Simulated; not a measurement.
## One system, several functionals: Al (fcc), {100} plane, cut in the gap of 2.02 Å, slip along <100>

Plane waves (420 eV; r2SCAN 500 eV), PAW. Every level runs on PBE's geometry and lattice, references too; where a level's own lattice differs, its energies carry a bias. One fault in a tilted cell, atoms relaxed along the normal alone, height held. The relaxation kept the symmetry of its start, so a lower minimum of less symmetry isn't excluded. Γ-centred 14×14×3 mesh, Fermi-Dirac smearing of 0.1 eV. No spin-orbit coupling.

| level | highest fault energy of the shifts 1/6, 1/3, 1/2 and 2/3 (J/m²) | pressure of the bulk reference at PBE's lattice (GPa) | cost of a single point against PBEsol's (rough) |
|---|---|---|---|
| LDA | 0.64 | [?] | 0.9 |
| PBEsol | 0.79 | [?] | 1 |
| PBE | 0.79 | -0.1 | like PBEsol |
| r2SCAN | [?] | -3.1 | 2 |

Problem. Fill in the missing entries.

Solution. 
- LDA, pressure of the bulk reference at PBE's lattice (GPa): -3.3
- PBEsol, pressure of the bulk reference at PBE's lattice (GPa): -1.6
- r2SCAN, highest fault energy of the shifts 1/6, 1/3, 1/2 and 2/3 (J/m²): 0.77
